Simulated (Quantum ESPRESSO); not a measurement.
Predicting one run from its neighbours: the energy against the cutoff, Sb₂Se₃ (Pnma, 20 atoms in the cell)

```
Sb2Se3
1.0
   12.64887     0.00000     0.00000
    0.00000     4.09440     0.00000
    0.00000     0.00000    11.98539
Sb Se
8 12
Direct
  0.14032   0.75000   0.03809
  0.85968   0.25000   0.96191
  0.35968   0.25000   0.53809
  0.64032   0.75000   0.46191
  0.03381   0.25000   0.32959
  0.96619   0.75000   0.67041
  0.46619   0.75000   0.82959
  0.53381   0.25000   0.17041
  0.94835   0.75000   0.12753
  0.05165   0.25000   0.87247
  0.55165   0.25000   0.62753
  0.44835   0.75000   0.37247
  0.20533   0.25000   0.19210
  0.79467   0.75000   0.80790
  0.29467   0.75000   0.69210
  0.70533   0.25000   0.30790
  0.62735   0.75000   0.05410
  0.37265   0.25000   0.94590
  0.87265   0.25000   0.55410
  0.12735   0.75000   0.44590
```

Computed with PBE, PSlibrary PAW (PBE) pseudopotentials (plane waves; Quantum ESPRESSO).

Base settings: ecutwfc = 30 Ry; ecutrho = 180 Ry; occupations = fixed; potentials = {Sb: Sb.pbe-n-kjpaw_psl.1.0.0.UPF, Se: Se.pbe-n-kjpaw_psl.1.0.0.UPF}; K_POINTS = automatic 1 3 1 0 0 0; nbnd = 60; conv_thr = 1e-11 Ry; mixing_beta = 0.3.

The density cutoff moves along with the wave-function cutoff: ecutrho is six times ecutwfc at every step. The last step of the ladder, which sets the zero, is ecutwfc = 60 Ry (ecutrho = 360 Ry).

The starting cell comes from a database of computed structures (which also holds hypothetical and non-ambient phases and stackings), without a prior relaxation at this level. Its lattice was rescaled by a random factor within 2.5 % of one.

An empirical form for the window shown: the miss falls exponentially with the largest wave vector, which goes as √cutoff: ln(ΔF) = a + b·√cutoff.

| ecutwfc | √cutoff (√Ry) | F less the last step's (meV/atom) | ln of it |
|---|---|---|---|
| 12 Ry | 3.464 | 107.63 | 4.679 |
| 15 Ry | 3.873 | 40.47 | 3.701 |
| 18 Ry | 4.243 | 17.01 | 2.834 |
| 21 Ry | 4.583 | ? | ? |
| 24 Ry | 4.899 | 4.62 | 1.530 |

Q: Fit the line to the 4 rows given and predict the withheld one.

A: Means: x̄ = 4.1197, ȳ = 3.1860. Σ(x − x̄)(y − ȳ) = -2.440 and Σ(x − x̄)² = 1.113, so b = -2.192 and a = ȳ − b·x̄ = 12.216; ΔF halves for each 0.32 in √cutoff. The largest residual of the fitted rows is 0.081. At x = 4.583 the line gives 2.170, that is 8.76 meV/atom. The run gave 7.92 meV/atom, a miss of 0.84 meV/atom (11 %). The table is a window of a longer ladder. The rows were chosen because the form fits them, the withheld one included, so this shows the method and is no test of the form.

Left out of this page: 5 runs of the series outside the window shown, repeating another row's setting, or not comparable.
